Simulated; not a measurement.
N on the 1x1 (111) surface of fcc Pt, one in a 1x1 cell, energies for each (6.8 Å²). Energies are against ½ N2(g), without zero-point or thermal terms; each row is named by its start.

These are PBE (plane waves to 420 eV, PAW) values and carry that method's errors.

Model: 4-atom Pt slab, 6.9 Å thick at the start under the adsorbate (thin: gaps and levels are the slab's own), 12x12x1 mesh, Fermi-Dirac 0.1 eV, dipole correction, 2 atoms held, the rest relaxed; each run with such symmetry as its start has; spin where the adsorbate may keep a moment, no spin-orbit, no U, no dispersion correction.

A negative adsorption energy means that the adsorbate is more stable on the surface than in its reference. Heights count from the host atoms within 0.3 Å of the top one.

```tsv
starting site	E_ads (eV)	height (Å)	nearest host atom (Å)	bonded to	Δ work function (eV)	lateral drift (Å)	moment (μB)
top Pt	2.73	1.77	Pt 1.77	Pt	1.49	0.0	0.0
hollow Pt-Pt-Pt over Pt at depth 2.3 Å	1.78	1.16	Pt 2.00	3 Pt	1.19	0.0	–
hollow Pt-Pt-Pt over Pt at depth 4.6 Å	1.57	1.15	Pt 1.99	3 Pt	1.34	0.0	–
bridge Pt-Pt (span 2.8 Å)	1.57	1.15	Pt 1.99	3 Pt	1.34	0.8	–
```
